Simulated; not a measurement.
**Short convergence ladders for TlCl (Pm-3m, 2 atoms in the cell)**

```yaml
crystal:
  lattice:
    - [3.82848, 0.00000, 0.00000]
    - [0.00000, 3.82848, 0.00000]
    - [0.00000, 0.00000, 3.82848]
  atoms:
    - { symbol: Tl, position: [0.00000, 0.00000, 0.00000] }
    - { symbol: Cl, position: [0.50000, 0.50000, 0.50000] }
```

Base method: LDA (PW92), default PAW files made with PBE (plane waves).

Base settings: basis.ecutwfc = 420 eV; kpoints.mp_grid.grid = 7 7 7; hamiltonian.xc = lda; hamiltonian.pseudopotentials = {kind: paw} (the program's default PAW files); scf.occupations.method = fermi_dirac; scf.occupations.width = 0.05 eV.

The count of work is k-points × plane waves × bands × iterations; it is no time. Core times come from one kind of shared machine, to one figure; runs under 30 s give none.

**Zone-centre phonons against the cutoff**

In this ladder: scf.occupations.method = fixed; scf.occupations.width = default; phonons.method = dfpt; phonons.dielectric = true; phonons.rigid_motions = translations.

The mesh stays at the base's, so the ladder's end is converged at best in this setting alone.

Only quantities that move along the ladder and can be compared are tabulated.

ε∞ and Born charges come from denser meshes that the program picks itself. They are those of the ideal cubic structure, which at this stretched lattice constant is unstable to a polar shift of Tl against Cl (see the relaxation below).

```csv
basis.ecutwfc,largest Born charge (mean of the diagonal) (e),mean ε∞
210 eV,2.032,5.593
250 eV,2.033,5.624
295 eV,2.058,5.626
355 eV,2.059,5.626
420 eV,2.058,5.627
505 eV,2.058,5.627
630 eV,2.058,5.626
```

Coarsest basis.ecutwfc that holds the largest Born charge (mean of the diagonal) within 0.005 e of the last step, with all finer ones: 295 eV; the step before is off by 0.024 e.

Coarsest basis.ecutwfc that holds the mean ε∞ within 0.02 of the last step, with all finer ones: 250 eV; the step before is off by 0.033.

**The force threshold of a relaxation**

On TlCl (P4mm, 2 atoms in the cell): one atom moved by 0.15 angstrom.

In this ladder: relax = atoms. The cell is held fixed. The atoms don't return to their cubic sites: they move further off-centre, to a polar structure slightly lower in energy than the cubic one in the same stretched cell.

The mesh stays at the base's, so the ladder's end is converged at best in this setting alone.

Only quantities that move along the ladder and can be compared are tabulated.

| relax.f_tol | free energy less the last step's (meV/atom) | largest force left (eV/Å) | relaxation steps |
|---|---|---|---|
| 0.2 eV/Å | 0.15 | 0.0125 | 6 |
| 0.1 eV/Å | 0.15 | 0.0125 | 6 |
| 0.05 eV/Å | 0.15 | 0.0125 | 6 |
| 0.03 eV/Å | 0.15 | 0.0125 | 6 |
| 0.02 eV/Å | 0.15 | 0.0125 | 6 |
| 0.01 eV/Å | 0.01 | 0.0023 | 7 |
| 0.005 eV/Å | 0.00 | 0.0002 | 6 |
| 0.002 eV/Å | 0.00 | 0.0001 | 6 |
| 0.001 eV/Å | 0.00 | 0.0001 | 6 |

Coarsest relax.f_tol that holds the free energy within 0.05 meV/atom of the last step, with all finer ones: 0.01 eV/Å; the step before is off by 0.15 meV/atom.

Coarsest relax.f_tol that holds the largest force left within 0.005 eV/Å of the last step, with all finer ones: 0.01 eV/Å; the step before is off by 0.012 eV/Å.

**The size of the supercell around a displaced atom**

On TlCl (Pm-3m, 4 atoms in the cell), and larger cells.

Steps: 2 x 1 x 1 supercell, one Cl atom moved by 0.02 angstrom along z; 2 x 2 x 1 supercell, one Cl atom moved by 0.02 angstrom along z; and so on, with the mesh thinned in proportion.

Only quantities that move along the ladder and can be compared are tabulated.

| atoms | largest change of a force by the displacement (eV/Å) | count of work / last | core time / last (rough) |
|---|---|---|---|
| 4 | 0.0067 | 0.037 | – |
| 8 | 0.0063 | 0.075 | – |
| 16 | 0.0176 | 0.26 | 0.1 |
| 24 | 0.0179 | 0.59 | 0.4 |
| 36 | 0.0178 | 0.67 | 0.5 |
| 54 | 0.0192 | 1.0 | 1 |

Smallest size that holds the largest change of a force by the displacement within 0.005 eV/Å of the last step, with all finer ones: 16, at 0.26 of the last step's count of work and about 0.1 of the last step's time; the step before is off by 0.013 eV/Å.

On the base run: the starting cell has typed, rounded lattice constants, without a prior relaxation at this level. Its lattice was rescaled by up to half a per cent. In the base run, with a pressure of about -3 GPa the cell is away from its equilibrium volume at this level.

Keys are those of the program.
